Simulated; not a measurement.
A set of cells, compared by their work function (top / bottom face where they differ).

Cell A: a slab of TiAl (P4/mmm) cut along (101), 17 atoms, rectangular cell of 2.82 × 9.92 Å (28.0 Å²), symmetry Pm, 8.3 Å thick under 16 Å of vacuum, in-plane vectors held at the crystal's; planes from bottom to top: Ti2Al2 × 4 | F; added, foreign or displaced atoms, above the top plane: F bound to 1 Al at 2.03 Å and 2 Ti at 2.13 Å; spin state with PBE: run without spin, k-point mesh 16×5×1.
```
CELL_PARAMETERS angstrom
      2.82370     0.00000     0.00000
      0.00000     9.91628     0.00000
      0.00000     0.00000    23.81639
ATOMIC_POSITIONS crystal
  Ti 0.50000 0.59590 0.33680
  Al 0.00000 0.34491 0.33207
  Ti 0.50000 0.43775 0.43190
  Al 0.00000 0.18881 0.43397
  Ti 0.50000 0.27764 0.53282
  Al 0.00000 0.02666 0.53220
  Ti 0.50000 0.11315 0.62818
  Al 0.00000 0.86593 0.62719
  Ti 0.50000 0.09807 0.33982
  Al 0.00000 0.84647 0.33205
  Ti 0.50000 0.93873 0.43349
  Al 0.00000 0.68821 0.43030
  Ti 0.50000 0.77681 0.52695
  Al 0.00000 0.52707 0.52794
  Ti 0.50000 0.61624 0.62126
  Al 0.00000 0.37643 0.62958
  F  0.00000 0.21295 0.68095
```

Cell B: a slab of TiAl (P4/mmm) cut along (101), 9 atoms, rectangular cell of 2.82 × 4.96 Å (14.0 Å²), symmetry Pm, 8.2 Å thick under 16 Å of vacuum, in-plane vectors held at the crystal's; planes from bottom to top: TiAl × 4 | F; added, foreign or displaced atoms, above the top plane: F bound to 1 Al at 2.00 Å and 2 Ti at 2.15 Å; spin state with PBE: run without spin, k-point mesh 16×9×1.
```yaml
crystal:
  lattice:
    - [2.82370, 0.00000, 0.00000]
    - [0.00000, 4.95814, 0.00000]
    - [0.00000, 0.00000, 23.81639]
  atoms:
    - { symbol: Ti, position: [0.50000, 0.19421, 0.33814] }
    - { symbol: Al, position: [0.00000, 0.69044, 0.33152] }
    - { symbol: Ti, position: [0.50000, 0.87309, 0.43178] }
    - { symbol: Al, position: [0.00000, 0.37476, 0.43188] }
    - { symbol: Ti, position: [0.50000, 0.55422, 0.53014] }
    - { symbol: Al, position: [0.00000, 0.05305, 0.52910] }
    - { symbol: Ti, position: [0.50000, 0.21906, 0.62537] }
    - { symbol: Al, position: [0.00000, 0.74309, 0.62524] }
    - { symbol: F, position: [0.00000, 0.42805, 0.67761] }
```

Cell C: a slab of TiAl (P4/mmm) cut along (101), 10 atoms, rectangular cell of 2.82 × 4.96 Å (14.0 Å²), symmetry Pm, 8.2 Å thick under 16 Å of vacuum, in-plane vectors held at the crystal's; planes from bottom to top: TiAl × 4 | F2; added, foreign or displaced atoms, above the top plane: F bound to 1 Al at 1.97 Å and 2 Ti at 2.14 Å; F bound to 2 Al at 2.01 Å and 1 Ti at 2.19 Å; spin state with PBE: run without spin, k-point mesh 16×9×1.
```yaml
crystal:
  lattice:
    - [2.82370, 0.00000, 0.00000]
    - [0.00000, 4.95814, 0.00000]
    - [0.00000, 0.00000, 23.81639]
  atoms:
    - { symbol: Ti, position: [0.50000, 0.19182, 0.33687] }
    - { symbol: Al, position: [0.00000, 0.69021, 0.33112] }
    - { symbol: Ti, position: [0.50000, 0.87854, 0.43199] }
    - { symbol: Al, position: [0.00000, 0.37757, 0.43021] }
    - { symbol: Ti, position: [0.50000, 0.55671, 0.52894] }
    - { symbol: Al, position: [0.00000, 0.05573, 0.52893] }
    - { symbol: Ti, position: [0.50000, 0.23843, 0.62033] }
    - { symbol: Al, position: [0.00000, 0.73177, 0.62472] }
    - { symbol: F, position: [0.00000, 0.42078, 0.67632] }
    - { symbol: F, position: [0.50000, 0.88484, 0.67545] }
```

Plane-wave PAW calculations with the program, its default PAW set, cutoff 420 eV, 500 eV for r2SCAN. The structures are at rest with PBE, within the held lattices; other levels are single points on them. Neutral cells; Fermi-Dirac smearing of at most 0.10 eV in the solids, energies taken to zero width. The lattices are those relaxed with PBE, so at other levels the solids can be strained, which adds to the spread. The structures are the rest points that the relaxations reached, not proven lowest. Values are for these cell sizes. A dispersion term ran beside these levels; it doesn't touch the electrons. Vacuum level less Fermi level; the slabs are metallic.

Give the work function (top / bottom face where they differ) (eV) at the level r2SCAN, cell by cell.


```
cell       r2SCAN
----  -----------
A     4.44 / 4.38
B            4.40
C     4.72 / 4.37
```

With r2SCAN the top face's value is lowest for B and highest for C.

And at the other levels?


```json
[
 {"cell": "A", "PBE": "4.38 / 4.31"},
 {"cell": "B", "PBE": "4.36 / 4.31"},
 {"cell": "C", "PBE": "4.67 / 4.29"}
]
```

With PBE the top face's value is lowest for B and highest for C.
